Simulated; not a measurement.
## A computed series for NaCl: response to strain

Take NaCl in the rock salt structure (space group Fm-3m, No. 225) as the base.

```xyz
2
Lattice="0.0000 2.8478 2.8478 2.8478 0.0000 2.8478 2.8478 2.8478 0.0000" Properties=species:S:1:pos:R:3 pbc="T T T"
Na     0.0000     0.0000     0.0000
Cl     2.8478     2.8478     2.8478
```

Cartesian axes are those of the cell as printed.

Strains are applied to the cell and any free atomic positions relax; under biaxial strain the out-of-plane vector relaxes too.

Calculations: PBE/PAW, no SOC.

Candidates:
(a) biaxial strain −2.50 %, plane normal [001], relaxed out of plane
(b) biaxial strain +2.50 %, plane normal [001], relaxed out of plane
(c) biaxial strain +2.00 %, plane normal [001], relaxed out of plane
(d) biaxial strain −1.00 %, plane normal [001], relaxed out of plane

For the base:

The band gap is 5.00 eV.

Task: Order them by band gap, lowest first.

Result: (b) biaxial strain +2.50 %, plane normal [001], relaxed out of plane (4.85 eV), (c) biaxial strain +2.00 %, plane normal [001], relaxed out of plane (4.88 eV), (d) biaxial strain −1.00 %, plane normal [001], relaxed out of plane (5.04 eV), (a) biaxial strain −2.50 %, plane normal [001], relaxed out of plane (5.12 eV)

Stability against distortions was not tested.
